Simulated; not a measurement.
## Response to strain in K2S

The parent structure is K2S in the anti-fluorite structure (space group Fm-3m, No. 225).

```
K2S
1.0
    0.00000     3.66799     3.66799
    3.66799     0.00000     3.66799
    3.66799     3.66799     0.00000
K S
2 1
Direct
  0.25000   0.25000   0.25000
  0.75000   0.75000   0.75000
  0.00000   0.00000   0.00000
```

Cartesian axes are those of the cell as printed.

Strains are applied to the cell and any free atomic positions relax; under biaxial strain the out-of-plane vector relaxes too.

Computed with PBEsol, scalar-relativistic without spin-orbit coupling.

| biaxial strain, plane normal [111], relaxed out of plane (%) | out-of-plane strain (%) |
|---|---|
| 0 | 0.00 |
| 0.42 | -0.34 |
| 0.83 | -0.69 |
| 1.25 | -1.04 |
| 1.67 | ? |
| 2.08 | -1.75 |
| 2.5 | -2.09 |

Problem. Fit ε⊥ = −νε + γε² (strains in %) to the rows shown and predict the withheld row.

Solution. Least squares on the printed values gives ν = 0.83 (the biaxial Poisson response) and γ = -0.005 (largest residual 0.01 %); this predicts -1.39 %, and the run gives -1.39 %, in agreement.

No phonon test of stability was made.
